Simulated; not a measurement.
```yaml
crystal:
  lattice:
    - [0.00000, 6.24982, 6.24982]
    - [6.24982, 0.00000, 6.24982]
    - [6.24982, 6.24982, 0.00000]
  atoms:
    - { symbol: Cd, position: [0.99531, 0.99531, 0.01408] }
    - { symbol: Cd, position: [0.99531, 0.99531, 0.49531] }
    - { symbol: Cd, position: [0.99895, 0.50035, 0.00035] }
    - { symbol: Cd, position: [0.99531, 0.51408, 0.49531] }
    - { symbol: Cd, position: [0.50035, 0.99895, 0.00035] }
    - { symbol: Cd, position: [0.51408, 0.99531, 0.49531] }
    - { symbol: Cd, position: [0.50035, 0.50035, 0.00035] }
    - { symbol: Cd, position: [0.50035, 0.50035, 0.49895] }
    - { symbol: Se, position: [0.12583, 0.12583, 0.12417] }
    - { symbol: Te, position: [0.12500, 0.12500, 0.62500] }
    - { symbol: Se, position: [0.12583, 0.62417, 0.12417] }
    - { symbol: Se, position: [0.12583, 0.62417, 0.62583] }
    - { symbol: Se, position: [0.62417, 0.12583, 0.12417] }
    - { symbol: Se, position: [0.62417, 0.12583, 0.62583] }
    - { symbol: Se, position: [0.62500, 0.62500, 0.12500] }
    - { symbol: Se, position: [0.62417, 0.62417, 0.62583] }
```

The mixing enthalpy is taken against the end members in the zinc blende type (which need not be the stable form of CdSe), relaxed in the same cell and mesh.

Method: PBE (plane waves to 420 eV, PAW). No spin–orbit coupling; with elements this heavy it can move edges by tenths of an eV. Its k-point mesh 4×4×4, Fermi–Dirac width 0.01 eV.

Task: Give the composition and order of this alloy cell, and its volume, bond lengths, mixing enthalpy and gap.

Result: A 16-atom cell of Cd(Se,Te) started in the zinc blende structure, site fractions Se 0.875, Te 0.125, short-range order -0.14 in the first shell of the mixed sites (0 is random, a negative value favours unlike neighbours), space group F-43m at the end, an ordered arrangement that its symmetry holds.
- volume per atom: 30.51 Å³
- Cd–Se bonds: 2.693 Å on average, from 2.680 to 2.703 (28)
- Cd–Te bonds: 2.808 Å on average, from 2.808 to 2.808 (4)
- mixing enthalpy per site of the mixed sublattice: 15 meV
- departure of the mean lattice parameter from Vegard's line: under 0.15 %, inside the noise of the relaxations
- PBE gap over the mesh and listed points off it: 0.39 eV
